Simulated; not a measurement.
## Response to strain in ZrC

The reference is ZrC in the rock salt structure (space group Fm-3m, No. 225; a = 4.7088 Å; relaxed with 0.1 eV smearing).

Strains are applied to the cell and any free atomic positions relax.

Level of theory: PBE, PAW, 420 eV (spin-orbit coupling left out).

Candidates:
(a) isotropic strain −1.00 %
(b) isotropic strain −2.50 %
(c) isotropic strain −1.50 %
(d) isotropic strain −2.00 %

Notes on the quantities. energy relative to the base: free energy F.

Problem. Order them by energy relative to the base, lowest first.

Solution. (a) isotropic strain −1.00 % (+8.4 meV/atom), (c) isotropic strain −1.50 % (+19 meV/atom), (d) isotropic strain −2.00 % (+35 meV/atom), (b) isotropic strain −2.50 % (+55 meV/atom)

Stability against distortions was not tested. All final runs are without spin polarisation.
